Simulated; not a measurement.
## BN: energy against strain

BN (zinc blende, F-43m, 5.953 Å³/atom at rest) under an equal strain ε in the (111) plane with the normal axis free, as in a coherent film. PBE in a plane-wave DFT program (PAW, default set), 420 eV, 16×16×16 Γ-centred mesh, Fermi-Dirac smearing 0.05 eV; ions are relaxed within the symmetry of each cell.

Here s stands for strain and y for E less E0.

```csv
strain (%),E less E0 (meV/atom)
-1.25,6.14
-0.83,2.68
-0.42,0.68
0.00,0.00
0.42,0.66
0.83,2.55
1.25,5.74
2.50,?
```

Using a parabola, estimate the missing y at s = 2.50 from the other rows, showing the fit.

Least squares gives y = -0.001 - 0.1269·s + 3.8019·s². Residuals (row less fit): 0.042, -0.043, -0.043, 0.001, 0.044, 0.037, -0.041; standard error 0.051 (degrees of freedom: 4). Twice the quadratic coefficient over the volume, 2 × 3.8019 meV × 10⁴ × 0.1602 / 5.953 Å³, is twice the biaxial elastic modulus of this plane = 2047 ± 17 GPa. At the withheld row, y = -0.001 - 0.1269 × 2.50 + 3.8019 × 2.50² = 23.444 meV/atom. The calculation gives 22.28 meV/atom, 1.164 meV/atom below the prediction (5.2 % of the range of y in the table). The row lies outside the fitted rows, so this is an extrapolation. From the scatter of the fitted rows alone, a prediction at this place has a standard error of 0.196 meV/atom, so the miss is 5.9 times that.

One order more, fitted to all 13 runs of the series, follows each within 0.01, so the miss is the next term of a smooth law. Rows are the converged runs of the series near zero and its far end; series whose fitted rows scatter by over a few per cent of the range, as at a crossing or softening among them, aren't shown in this form. Most that stay on the fit to the last digits aren't either.
